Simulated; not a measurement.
Start from Cr2As (space group P4/nmm, No. 129; ferrimagnetic).

```
CELL_PARAMETERS angstrom
      3.49949     0.00000     0.00000
      0.00000     3.49949     0.00000
      0.00000     0.00000     6.22099
ATOMIC_POSITIONS crystal
  Cr 0.00000 0.50000 0.66862
  Cr 0.50000 0.00000 0.33138
  Cr 0.50000 0.50000 0.00000
  Cr 0.00000 0.00000 0.00000
  As 0.00000 0.50000 0.28244
  As 0.50000 0.00000 0.71756
```

The values are results of PBEsol (plane waves to 420 eV, PAW, no SOC), not measurements.

One change was made to it. Results:

The shortest interatomic distance falls by 0.007 Å, from 2.402 Å to 2.395 Å; the largest site moment is nearly the same (1.30 μB against 1.27 μB).

Which of these changes matches the shifts?
(A) pressure 7.5 GPa
(B) pressure 10 GPa
(C) pressure 5 GPa
(D) pressure 1.5 GPa

D, pressure 1.5 GPa. For comparison, the shortest interatomic distance in the other runs: pressure 7.5 GPa gives 2.368 Å; pressure 5 GPa gives 2.379 Å; pressure 10 GPa gives 2.358 Å.

Other magnetic orders, which the real material may have, were not ruled out. Load acts through the strain it causes; cell and atoms are relaxed under it. No phonon test of stability was made. Competing high-pressure phases were not computed. Seeded moments were not kept for the base.

The program is a quantum-chemistry and plane-wave code.
